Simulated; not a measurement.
Amorphous hafnia (Hf32O64), 96 atoms at 8.52 g/cm³, one PBE-relaxed geometry, zone centre. Methods: PBE, scalar-relativistic without spin-orbit coupling; r2SCAN, scalar-relativistic without spin-orbit coupling. Plane waves to 420 eV (r2SCAN 500 eV). At PBE the levels at the filled edge of the gap are localised (band-tail or defect states). All rungs ran without spin polarisation.

The cell was made by melting and quenching with the CHGNet potential and then relaxed with DFT. O atoms were pushed apart under 1.9 Å during the dynamics, to hinder bonds among them. The hot cell started wider than the set density and was brought back towards it in steps. It is the lowest in DFT energy of 4 quenches. It is a model cell: composition and starting density were chosen by hand, and all elements were melted together. No dispersion term was used. Its density started from a set value of 8.50 and ended at 8.52 g/cm³. The simulated quench (nominally 240 K/ps over its main leg) is rapid and tends to freeze in more defects than a deposited or slowly cooled glass has. Values belong to this one cell and scatter from quench to quench. Volume and shape were free in the relaxation.

The relaxation ran on the zone centre alone. At PBE the level gap is 3.97 eV on a 2×2×2 Γ-centred mesh, and the spacing at the zone centre alone 4.00 eV.

Q: What zone-centre spacing does r2SCAN give, roughly?

A: 4.46 eV (+0.46 eV against PBE).

The highest filled and the lowest empty state spread over these numbers of atoms (participation numbers): PBE: 8.7 and 31.3; r2SCAN: 7.3 and 27.4.
